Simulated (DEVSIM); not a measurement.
Structure: TiN/ZrO2/n-GaAs capacitor, at 300 K.

```csv
layer (left to right),material,thickness (nm),Nd (cm⁻³)
1,ZrO2,14.0,-
2,GaAs,15000,1.9e15
```

Metal gate on the left, work function 4.7 eV. Fixed charge at the semiconductor interface 0 cm⁻² (in units of +e); interface traps 1e11 cm⁻² eV⁻¹, uniform in energy, neutral level at 0.5 of the gap above the valence band.

Constants are typed, rounded textbook-type inputs, not results; the design itself was drawn at random and stands for no fabricated device. Values at 300 K.

| parameter | ZrO2 | GaAs |
|---|---|---|
| gap (eV) | 5.7 | 1.424 |
| affinity (eV) | 2.6 | 4.07 |
| permittivity | 25 | 12.9 |
| Nc (cm⁻³) | - | 4.7e17 |
| Nv (cm⁻³) | - | 9e18 |

DEVSIM, 1D Poisson equation in equilibrium, Boltzmann statistics, complete ionisation; no quantum confinement or tunnelling. Metal contacts follow the ideal Schottky-Mott rule: no Fermi-level pinning, no interface dipoles.

Problem. Give the band bending (positive: bands bend down) and minority sheet density.

Solution. 
```csv
Vg (V),ψs (V),minority carriers (cm⁻²)
-0.9,-1.259,1.0e12
-0.6,-1.065,2.3e9
-0.3,-0.771,< 1e8
0,-0.477,< 1e8
0.3,-0.185,< 1e8
0.6,0.091,< 1e8
```
